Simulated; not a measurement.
# A computed series for GaP: point defects

Consider an 8-atom supercell of GaP in the zinc blende structure (space group F-43m, No. 216; a = 5.438 Å) at its relaxed geometry.

One neutral defect a cell, atoms relaxed at fixed cell.

Computed with PBEsol, spin-orbit coupling left out.

```json
[
 {"change": "perfect supercell", "pressure": "0.0 GPa", "largest displacement of a host atom from its site in the perfect cell": "–"},
 {"change": "P vacancy", "pressure": "-4.0 GPa", "largest displacement of a host atom from its site in the perfect cell": "0.52 Å"},
 {"change": "Ag on a Ga site", "pressure": "1.3 GPa", "largest displacement of a host atom from its site in the perfect cell": "0.04 Å"},
 {"change": "P on a Ga site (antisite)", "pressure": "0.0 GPa", "largest displacement of a host atom from its site in the perfect cell": "___"}
]
```

Complete the table.


- P on a Ga site (antisite), largest displacement of a host atom from its site in the perfect cell: 0.01 Å

The magnetic state is the one reached from the starting moments; the real material's order can differ, and small cells can't hold many antiferromagnetic ones. In so small a cell the defect repeats every few ångströms: this is an ordered compound, not a dilute defect. A case with no gap was solved on a k-mesh chosen for an insulator, which is coarse for it. Seeded moments were not kept for P vacancy, Ag on a Ga site and P on a Ga site (antisite).
